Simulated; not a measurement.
Results of PBEsol (plane waves, PAW) for La2SeO2 (P-3m1, No. 164, 5 atoms in the cell; start mp-7233).

Numerical settings: plane-wave cutoff 500 eV, 12×12×6 k mesh (along the axes of the cell as run), Fermi–Dirac smearing 0.05 eV, scalar-relativistic PAW data made under PBE.

Cell (relaxed at this level):

```yaml
crystal:
  lattice:
    - [4.04752, 0.00000, 0.00000]
    - [-2.02376, 3.50525, 0.00000]
    - [0.00000, 0.00000, 7.09375]
  atoms:
    - { symbol: La, position: [0.66667, 0.33333, 0.71220] }
    - { symbol: La, position: [0.33333, 0.66667, 0.28780] }
    - { symbol: Se, position: [0.00000, 0.00000, 0.00000] }
    - { symbol: O, position: [0.66667, 0.33333, 0.37574] }
    - { symbol: O, position: [0.33333, 0.66667, 0.62426] }
```

### Question
Give the computed band gap.

### Answer

- band gap = 2.35 eV (on the SCF k mesh)

Note: the relaxation could not lower the start's symmetry, so the cell can be a saddle point above a distorted one.

Spin–orbit coupling is not included.

A start named mp-… is a Materials Project structure, which need not be a measured phase.

The program is a first-principles code.
